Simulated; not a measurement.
A 95-atom cell of Ba on the Hf site + O vacancy in monoclinic HfO2, charge +1, off equilibrium (a step of a relaxation). The numbers are results of PBE, PAW (plane waves to 420 eV), not measurements. 2×2×2 shifted k-points, spin-polarised from a moment of 1 μB. The relaxation began from the geometry relaxed at the charge before, with small random moves.

```
95
Lattice="10.323 0.000 0.003 0.000 10.424 0.000 -1.800 0.000 10.552" Properties=species:S:1:pos:R:3 pbc="T T T"
Ba     0.814     0.311     1.391
Hf     0.925     2.489     3.973
Hf     3.489     2.805     1.524
Hf     3.091     5.021     4.206
O     -0.335     0.939     4.320
O      1.494     3.929     5.245
O      1.863     3.880     2.573
O      2.409     1.409     3.014
O      2.892     1.387     0.113
O      4.275     3.554     3.452
O      4.647     4.309     0.816
Hf     0.363     0.207     6.389
Hf    -0.134     2.355     8.988
Hf     2.602     2.850     6.896
Hf     2.071     4.991     9.489
O     -1.456     0.970     9.620
O     -0.855     1.719     7.042
O      0.464     3.883    10.477
O      0.993     3.978     7.823
O      1.450     1.273     8.064
O      1.909     1.380     5.514
O      3.339     3.511     8.756
O      3.822     4.320     6.105
Hf     1.225     5.390     1.116
Hf     0.827     7.586     3.741
Hf     3.461     8.066     1.549
Hf     3.049    10.218     4.198
O     -0.428     6.117     4.517
O     -0.021     6.791     1.921
O      1.448     9.104     5.201
O      2.027     9.020     2.656
O      2.377     6.423     2.783
O      2.790     6.505     0.172
O      4.327     8.784     3.447
O      4.669     9.559     0.838
Hf     0.334     5.473     6.417
Hf    -0.130     7.610     9.048
Hf     2.571     8.073     6.849
Hf     2.064    10.232     9.520
O     -1.382     6.154     9.814
O     -0.903     6.871     7.139
O      0.632     9.016    10.447
O      0.968     9.184     7.802
O      1.444     6.514     8.080
O      1.914     6.567     5.427
O      3.310     8.740     8.720
O      3.807     9.527     6.087
Hf     6.404     0.181     1.083
Hf     5.934     2.374     3.757
Hf     8.440     2.954     1.503
Hf     8.237     4.971     4.173
O      4.756     0.926     4.510
O      5.218     1.721     1.859
O      6.634     3.869     5.145
O      7.008     3.973     2.504
O      7.566     1.313     2.720
O      8.044     1.315     0.131
O      9.451     3.387     3.298
O      9.872     4.150     0.756
Hf     5.514     0.230     6.364
Hf     5.035     2.363     9.004
Hf     7.763     2.829     6.795
Hf     7.293     4.977     9.433
O      3.870     0.907     9.771
O      4.280     1.706     7.133
O      5.639     3.890    10.422
O      6.157     3.956     7.793
O      6.606     1.273     7.983
O      7.121     1.328     5.359
O      8.533     3.585     8.615
O      9.014     4.244     5.990
Hf     6.315     5.478     1.091
Hf     5.969     7.610     3.748
Hf     8.614     7.951     1.524
Hf     8.241    10.242     4.125
O      4.751     6.150     4.511
O      5.181     6.954     1.863
O      6.639     9.084     5.140
O      7.106     9.155     2.519
O      7.510     6.439     2.773
O      7.936     6.513     0.117
O      9.523     8.795     3.326
O      9.766     9.097     0.440
Hf     5.524     5.455     6.404
Hf     4.999     7.605     9.018
Hf     7.759     8.045     6.768
Hf     7.285    10.128     9.327
O      3.775     6.132     9.777
O      4.274     6.923     7.125
O      5.556     9.100    10.385
O      6.155     9.134     7.754
O      6.639     6.488     8.037
O      7.119     6.523     5.385
O      8.570     8.800     8.541
O      9.000     9.496     5.968
```

### Question
Which atoms (counted from 1) feel the largest forces, and how much energy is released by the end of this relaxation?

### Answer

| atom | Fx | Fy | Fz | size (eV/Å) |
|---|---|---|---|---|
| Hf2 | -0.13 | 0.84 | -0.26 | 0.89 |
| Hf50 | -0.58 | -0.63 | -0.19 | 0.88 |
| Hf87 | -0.57 | 0.39 | 0.31 | 0.76 |
| Hf27 | -0.03 | -0.69 | 0.25 | 0.74 |
| Hf13 | 0.14 | 0.22 | 0.62 | 0.67 |
Relaxation lowers the energy by 0.48 eV.
